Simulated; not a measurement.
The reference is InP in the zinc blende structure (space group F-43m, No. 216; a = 5.9595 Å). Axes: x, y, z lie along the cube axes.

Computed with PBE (PAW; 420 eV plane waves; without spin-orbit coupling).

Before the change:

* **Gap character**: direct at Γ

It is then changed as follows: the cell is compressed by 1.50 % along z with no lateral relaxation; the atoms relax in the strained cell.

Q: What happens to the energy relative to the base?

A: The energy grows by 1.6 meV/atom.

Q: Predict the new gap character.

A: The gap character remains direct at Γ.

Whether these cells are dynamically stable was not tested. Labels are those of the standard path for the cell's own space group.
